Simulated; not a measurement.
## GaP: biaxial strain −0.42 %, plane normal [111], relaxed out of plane

Start from GaP in the zinc blende structure (space group F-43m, No. 216; a = 5.4386 Å). Axes: x, y, z lie along the cube axes.

One thing is altered: compressive biaxial strain of 0.42 % in the plane normal to [111], as in epitaxy on a mismatched substrate; the out-of-plane cell vector and the atoms relax.

Computed with PBEsol (plane waves to 420 eV, PAW, without spin-orbit coupling). Γ-centred 11×11×11 mesh, Fermi–Dirac width 0.05 eV.

The volume per atom shrinks by 0.13 Å³, from 20.11 Å³ to 19.98 Å³ and the space group becomes R3m (No. 160) (base: F-43m (No. 216)). The shortest interatomic distance shrinks by 0.012 bohr to 4.438 bohr and the energy goes up by 0.4 meV/atom. The pressure (mean of the normal stresses, compression positive) goes from zero to 0.56 GPa and the band gap drops by 0.03 eV to 1.42 eV. The gap character amounts to indirect, Γ → F–Γ (13 % along) and the smallest direct gap rises by 0.03 eV (1.80 eV → 1.83 eV). The valence-band top at Γ (three highest levels, from the VBM) becomes 0.00, 0.00, -0.05 eV (base: 0.00, 0.00, 0.00 eV) and the valley order (the lowest conduction-band minima on the path, energy above the VBM, named in the base's zone) goes from a point along ⟨100⟩, about 1.0 Å⁻¹ from Γ 1.45 eV; L along ⟨111⟩ 1.60 eV; Γ 1.80 eV to a point along [100], about 1.0 Å⁻¹ from Γ 1.42 eV; L along [1-11] 1.58 eV; L along [111] 1.67 eV; Γ 1.83 eV. The out-of-plane strain amounts to +0.19 %.

Final structure (turned so that z lies along the plane normal):

```yaml
crystal:
  lattice:
    - [3.82948, 0.00000, 0.00000]
    - [1.91474, 3.31643, 0.00000]
    - [1.91474, -1.10548, 3.14601]
  atoms:
    - { symbol: Ga, position: [0.99941, 0.00029, 0.00088] }
    - { symbol: P, position: [0.50059, 0.24971, 0.74912] }
```

Cost of the whole job for the changed cell (relaxation, final SCF and bands): roughly 24 core-seconds.

No phonon test of stability was made. k-point labels follow each cell's own Brillouin zone.

The program is an electronic-structure code.
